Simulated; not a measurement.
Start of a relaxation of (SiC)3/(AlN)1 wurtzite (0001) superlattice on AlN (SiC held in this type, which need not be the stable form):

```
CELL_PARAMETERS angstrom
      3.13020     0.00000     0.00000
     -1.56510     2.71083     0.00000
      0.00000     0.00000    10.04299
ATOMIC_POSITIONS crystal
  Si 0.33333 0.66667 0.00000
  C  0.33333 0.66667 0.18804
  Si 0.66667 0.33333 0.25005
  C  0.66667 0.33333 0.43809
  Si 0.33333 0.66667 0.50010
  C  0.33333 0.66667 0.68814
  Al 0.66667 0.33333 0.75013
  N  0.66667 0.33333 0.93801
```

Calculation: PBE (plane waves to 420 eV, PAW). Scalar-relativistic, without spin–orbit coupling. Its k-point mesh 9×9×3, Fermi–Dirac width 0.01 eV.

Held fixed: cell quantities a, b, angles; free forces relaxed under 0.02 eV/Å.

### Question
What does it relax into, and how much energy is released?

### Answer
The energy falls by 0.315 eV, and the end has space group P3m1, which the start had and the run cannot lower.

```
CELL_PARAMETERS angstrom
      3.13020     0.00000     0.00000
     -1.56510     2.71083     0.00000
      0.00000     0.00000    10.14213
ATOMIC_POSITIONS crystal
  Si 0.33333 0.66667 0.00356
  C  0.33333 0.66667 0.18581
  Si 0.66667 0.33333 0.25327
  C  0.66667 0.33333 0.43645
  Si 0.33333 0.66667 0.50449
  C  0.33333 0.66667 0.68481
  Al 0.66667 0.33333 0.73663
  N  0.66667 0.33333 0.94754
```
